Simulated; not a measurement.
# HfO2: response to strain

Base system: HfO2 in the fluorite structure (space group Fm-3m, No. 225; a = 5.001 Å). Axes: x, y, z lie along the cube axes.

Strains are applied to the cell along z, with the other cell strains held at zero, and any free atomic positions relax.

Calculations: Kohn–Sham DFT with the LDA functional, run with PAW and 420 eV plane waves, no spin-orbit coupling.

Notes on the quantities. energy relative to the base: free energy F.

| change | electron mass | energy relative to the base | band gap | volume per atom | gap character |
|---|---|---|---|---|---|
| base | 1.1 mₑ along k, 0.68 mₑ across (at X) | 0 meV/atom | 3.66 eV | 10.42 Å³ | – |
| uniaxial strain ε_zz = −3.00 % | 1.6 mₑ along z, 0.49 mₑ across (at Γ) | +19 meV/atom | 3.39 eV | 10.11 Å³ | indirect, M → Γ |
| uniaxial strain ε_zz = −2.00 % | 1.6 mₑ along z, 0.51 mₑ across (at Γ) | +8.0 meV/atom | 3.52 eV | 10.21 Å³ | indirect, M → Γ |
| uniaxial strain ε_zz = −1.50 % | 1.1 mₑ along k, 0.67 mₑ across (at X) | +4.5 meV/atom | 3.57 eV | 10.27 Å³ | indirect, M → X |
| uniaxial strain ε_zz = −1.00 % | 1.1 mₑ along k, 0.68 mₑ across (at X) | +1.9 meV/atom | 3.61 eV | 10.32 Å³ | indirect, M → X |
| uniaxial strain ε_zz = −0.50 % | 1.1 mₑ along k, 0.68 mₑ across (at X) | +0.4 meV/atom | 3.64 eV | 10.37 Å³ | indirect, M → X |
| uniaxial strain ε_zz = +1.50 % | 1.1 mₑ along k, 0.69 mₑ across (at X) | +4.2 meV/atom | 3.56 eV | 10.58 Å³ | direct at X |
| uniaxial strain ε_zz = +2.00 % | 0.41 mₑ along z, 1.1 mₑ across (at Γ) | +7.6 meV/atom | 3.52 eV | 10.63 Å³ | indirect, X → Γ |
| uniaxial strain ε_zz = +2.50 % | 0.39 mₑ along z, 1.1 mₑ across (at Γ) | +12 meV/atom | 3.45 eV | 10.68 Å³ | indirect, X → Γ |
| uniaxial strain ε_zz = +3.00 % | 0.38 mₑ along z, 1.1 mₑ across (at Γ) | +17 meV/atom | 3.38 eV | 10.74 Å³ | indirect, X → Γ |

Spin-orbit coupling, missing from the scalar runs, can matter with Hf. Masses are band curvatures over ±0.01 Å⁻¹ around the edge. Along k means along the line from Γ to the band edge. No phonon test of stability was made. This is not the structure that HfO2 has at room temperature and ambient pressure. k-point labels follow each cell's own Brillouin zone.
